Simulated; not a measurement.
Take PbTiO3 (space group P4mm, No. 99; a = 3.842 Å, c = 4.487 Å) as the base.

Method: DFT with r2SCAN, PAW potentials and a 500 eV plane-wave cutoff, no SOC.

Before the change:

```
Quantity              Result
-------------------  -------
Band gap             2.15 eV
Smallest direct gap  3.16 eV
```

The change: a negative pressure, −1 GPa.

Question: What does the calculation give for the band gap and smallest direct gap after the change?

Answer: The band gap goes up by 0.05 eV, from 2.15 eV to 2.20 eV; the smallest direct gap goes up by 0.17 eV, from 3.16 eV to 3.33 eV.

Spin-orbit coupling, missing from the scalar runs, can matter with Pb. Load acts through the strain it causes; cell and atoms are relaxed under it. No phonon test of stability was made. All final runs are without spin polarisation.
